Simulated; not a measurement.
The reference is GaP in the zinc blende structure (space group F-43m, No. 216; a = 5.4385 Å).

Now apply this change: full substitution Ga → In; the structure is relaxed again.

Levels (PAW): PBEsol (420 eV, spin-orbit coupling left out); r2SCAN (500 eV, spin-orbit coupling left out); HSE06 (420 eV, no spin-orbit coupling).

At the geometry relaxed with PBEsol, these levels gave the following band gaps, in shuffled order: (a) 1.11 eV, (b) 0.57 eV, (c) 1.45 eV.

Match each gap to its level.

(a) r2SCAN; (b) PBEsol; (c) HSE06.

Single points use the geometry relaxed with PBEsol. No phonon test of stability was made.
